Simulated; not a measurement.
Data:

```yaml
crystal:
  lattice:
    - [3.97534, 0.00000, 0.00000]
    - [0.00000, 3.97534, 0.00000]
    - [0.00000, 0.00000, 4.10753]
  atoms:
    - { symbol: Nb, position: [0.50000, 0.50000, 0.45063] }
    - { symbol: K, position: [0.00000, 0.00000, 0.93439] }
    - { symbol: O, position: [0.50000, 0.50000, 0.90339] }
    - { symbol: O, position: [0.50000, 0.00000, 0.40880] }
    - { symbol: O, position: [0.00000, 0.50000, 0.40880] }
```

No spin polarisation.

Electron doping at 2.0×10^21 cm⁻³ (0.130 per cell), with a uniform compensating background at fixed cell and a 300 K Fermi–Dirac width.

Level of theory: r2SCAN (PAW, spin-orbit coupling left out). k-mesh 12×12×11 (Γ-centred); smearing 0.0259 eV (Fermi–Dirac).

What Fermi level relative to the doped band's edge (positive inside the band; to 0.05 eV) does the calculation give?

+0.60 eV.

Estimate the gap between the host's bands.

2.10 eV.

What is the computed gap character?

Indirect, A → Γ.

Charged cell with a jellium background: band edges are those of the host's band count, energies are not comparable with the neutral cell, and many-body gap narrowing is missing. Whether these cells are dynamically stable was not tested. The cell was made from KNbO₃ (space group P4mm, No. 99) by this change: electrons 2.0×10^21 cm⁻³. This is not the structure that KNbO3 has at room temperature and ambient pressure.
